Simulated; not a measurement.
The parent structure is PbTiO3 in the cubic perovskite structure (space group Pm-3m, No. 221; a = 3.919 Å).

Level of theory: Kohn–Sham DFT with the PBEsol functional, run with PAW and 420 eV plane waves, no SOC.

One change was made to it. Results:

The band gap becomes zero (base: 1.57 eV); the volume per atom falls by 1.27 Å³ (12.04 Å³ → 10.77 Å³).

Q: Which change produced these results?
A) Pb → Re
B) O → F
C) Ti → Cr

A: A, Pb → Re. For comparison, the volume per atom in the other runs: O → F gives 14.47 Å³; Ti → Cr gives 11.21 Å³.

With Pb present, leaving out spin-orbit coupling can change the band edges. No phonon test of stability was made. As relaxed here, TiReO3 and TiPbF3 are hypothetical phases, not in the database extracts checked. For CrPbO3 in this form, whether it has been made was not checked. No Hubbard U is applied and the magnetic state is the run's own (CrPbO3 ferromagnetic); small cells can't hold the antiferromagnetic order that many such compounds have, so gaps and moments can be off. Spin-polarised in the final run: CrPbO3; the other runs are not. An odd electron count without spin: TiReO3 and TiPbF3. Many cubic perovskites are stable only at high temperature; tilts and polar distortions were not tested. TiPbF3 has a high density of states at the Fermi level and may be magnetic at this level. This is not the structure that PbTiO3 has at room temperature and ambient pressure.
